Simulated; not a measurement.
The starting structures come from a database of crystals and need not be the phases stable at ambient conditions.

By PBEsol, the system below comes out a metal.

Open channels of ZnPt (P4/mmm, not sure to be the ambient phase, 2 atoms a cell, 14.2 Å³ an atom, -3 GPa at this level) against energy

Level of theory: PBEsol (plane waves, PAW).

Direction: normal of (001); mesh across the current 32×32; rigid bands, no spin-orbit coupling.

| E − E_F (eV) | G/A, both spins (10¹⁵ S/m²) |
|---|---|
| -1.4 | ? |
| -1.2 | 1.0 |
| -1.0 | 0.90 |
| -0.8 | 0.86 |
| -0.6 | 0.88 |
| -0.4 | 0.89 |
| -0.2 | 0.88 |
| 0.0 | 0.86 |
| 0.2 | 0.86 |
| 0.4 | 0.86 |
| 0.6 | 0.89 |
| 0.8 | 0.90 |
| 1.0 | 0.94 |
| 1.2 | 0.97 |
| 1.4 | 0.97 |

Question: Some entries are withheld; supply them.

Answer: 
- -1.4, G/A, both spins (10¹⁵ S/m²): 1.1
